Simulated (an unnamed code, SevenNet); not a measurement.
# WTe2 (P6₃/mmc, No. 194, 6 atoms in the cell; start mp-1019322; a measured phase of this formula has another space group): lattice parameter c by level of theory

No measured value is used here.

```csv
level (code),value (Å)
SevenNet-0,15.023
SevenNet-l3i5,15.132
LDA (unnamed code),…
PBE (unnamed code),15.387
PBEsol (unnamed code),14.060
PBE-D3(BJ) (unnamed code),13.736
PBE-D4 (unnamed code),…
```

Problem. What belongs in the gaps?

Solution. 
- LDA (unnamed code), value (Å): 13.825
- PBE-D4 (unnamed code), value (Å): 13.757

Density-functional levels without +SOC have no spin–orbit coupling. SevenNet-0, SevenNet-l3i5, PBE, PBE-D3(BJ), PBE-D4: the relaxation could not lower the start's symmetry, so the cell can be a saddle point above a distorted one. PBE-D3(BJ), PBE-D4: a distance lies near a switch of the dispersion term, which can move the cell. Cutoffs differ between the levels. The unnamed code's density-functional and Hartree–Fock values are scalar-relativistic unless marked +SOC, with PAW data made under PBE.

Machine-learned potentials (SevenNet-0, SevenNet-l3i5) are trained on DFT data: a solid inside that data is no test of them.

A start named mp-… is a Materials Project structure, which need not be a measured phase.
